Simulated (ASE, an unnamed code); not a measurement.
composition Na3Si6B5O21, cell Na6Si12B10O42, first heated far above this temperature, then brought to it [in the CHGNet run: it was liquid; mean temperature 1697 K (target 1620 K); density 1.98 g/cm³, volume +7 % from the start cell's; mean pressure 0.7 GPa against a target of 0], 1620 K. 6 frames were taken from MD with the machine-learned potential CHGNet 0.3.0 (ASE) and computed both with PBE run with the unnamed code and with the machine-learned potential CHGNet 0.3.0.

```json
{
 "plane_wave_cutoff": "420 eV",
 "k-points": "Γ only",
 "Fermi-Dirac width": "0.140 eV",
 "spin": "not polarised; no spin-orbit coupling"
}
```

The cell was prepared with CHGNet: 80 FIRE steps from the random lattice; melt: 1200 steps of 1.0 fs, 2210 K, NVT (Langevin); cool: 300 steps of 1.0 fs, 2210 to 1620 K, NVT (Langevin); cool: 400 steps of 1.5 fs, 1620 K, Langevin with a Berendsen-type barostat every 10 steps; settle: 800 steps of 1.5 fs, 1620 K, Langevin with a Berendsen-type barostat every 10 steps; hold: 300 steps, 1620 K, NVT (Langevin) at the mean cell. The atoms began on random sites, so units and networks may differ from a laboratory melt's. On the run's last frame a denser k-mesh moved the forces by 0.004 eV/Å rms, the static pressure by 0.00 GPa and the free energy by -1 meV/atom, so the k-mesh matters little here.

**Question.** Is the potential accurate for this state? Give its errors.

**Answer.** 
```json
{
 "rms force component in DFT": "2.11 eV/Å",
 "rms force difference, CHGNet less DFT": "0.296 eV/Å",
 "relative_force_difference": "14 %",
 "slope of CHGNet against DFT forces": "0.97",
 "rms_difference_of_relative_energies": "1.4 meV/atom",
 "spread of DFT energies over the frames": "19.1 meV/atom",
 "static pressure, CHGNet less DFT": "-0.29 GPa",
 "force_difference_by_element": "B 0.411, Na 0.116, O 0.236, Si 0.410 eV/Å"
}
```
Forces are off by 14 % of their rms size. The potential was trained on another code's PBE and PBE+U relaxation paths of database crystals (MPtrj), so part of the difference may be that of settings. The k-mesh explains almost none of it: a denser one moves the DFT forces of one frame by 0.004 eV/Å rms and its pressure by 0.00 GPa.
